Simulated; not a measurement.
## GaSe with two functionals, one layer a cell, next layer shifted by a/√3 one way, start R3m

Start from GaSe in the beta-GaS type structure (space group P6_3/mmc, No. 194; a = 3.7690 Å, c = 15.9597 Å; layered, stacked along the Cartesian z axis).

(Cell as relaxed with PBE-D3(BJ).)

Levels (PAW): PBE-D3(BJ) (420 eV, no spin-orbit coupling); PBEsol-D3(BJ) (420 eV, no spin-orbit coupling).

Each level relaxes its own structure.

| base | PBE-D3(BJ) | PBEsol-D3(BJ) |
|---|---|---|
| volume per atom | 24.54 Å³ | 23.04 Å³ |
| lattice parameter a | 3.769 Å | 3.705 Å |
| band gap | 0.87 eV | 0.82 eV |

Now apply this change: the layers are restacked (one layer a cell, next layer shifted by a/√3 one way, start R3m; a/√3 is a third of the long diagonal of a hexagonal layer's cell, and shifts in brackets are in units of the in-plane vectors) and relaxed.

| quantity | PBE-D3(BJ) | PBEsol-D3(BJ) |
|---|---|---|
| band gap | 0.81 eV | ? |
| energy relative to the base (σ→0) | -1 meV/atom | ? |
| gap character (in this cell's own zone, which can be folded) | direct at T | ? |
| shortest interatomic distance | 2.443 Å | ? |

Task: Predict the PBEsol-D3(BJ) column.

Result: 
- band gap, PBEsol-D3(BJ): 0.77 eV
- energy relative to the base (σ→0), PBEsol-D3(BJ): -1 meV/atom
- gap character (in this cell's own zone, which can be folded), PBEsol-D3(BJ): indirect, T → F
- shortest interatomic distance, PBEsol-D3(BJ): 2.412 Å

PBE-D3(BJ)'s band gap lies 0.033 eV above PBEsol-D3(BJ)'s; they disagree on the gap character; PBE-D3(BJ)'s shortest interatomic distance lies 0.0317 Å above PBEsol-D3(BJ)'s (1.3 %); the two agree on the energy relative to the base. Neither level is exact; PBEsol-D3(BJ) is the comparison here, not a measurement.

Stability against distortions was not tested. k-point labels follow each cell's own Brillouin zone.
